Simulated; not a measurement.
The structure below was relaxed with PBE (plane waves to 420 eV, PAW, no spin-orbit coupling), earlier PAW set.

Space group F-43m (No. 216); a = 6.0761 Å, b = 6.0761 Å, c = 6.0761 Å, α = 90.00°, β = 90.00°, γ = 90.00°

```json
[
 {"atom": "Br", "site": "4d", "symmetry": "-43m", "x": "0.7500", "y": "0.7500", "z": "0.7500"},
 {"atom": "B", "site": "4a", "symmetry": "-43m", "x": "0.0000", "y": "0.0000", "z": "0.0000"}
]
```

Question: Write out a cell with all atoms.

Answer: 
```xyz
8
Lattice="6.0761 0.0000 0.0000 0.0000 6.0761 0.0000 0.0000 0.0000 6.0761" Properties=species:S:1:pos:R:3 pbc="T T T"
Br     1.5190     1.5190     4.5571
B      0.0000     0.0000     0.0000
Br     1.5190     4.5571     1.5190
B      0.0000     3.0381     3.0381
Br     4.5571     1.5190     1.5190
B      3.0381     0.0000     3.0381
Br     4.5571     4.5571     4.5571
B      3.0381     3.0381     0.0000
```
This is the conventional cell.

Stability against distortions was not tested. The cell was made from BAs by this change: As → Br; the result is a hypothetical phase, not in the database extracts checked.

The program is a quantum-chemistry and plane-wave code.
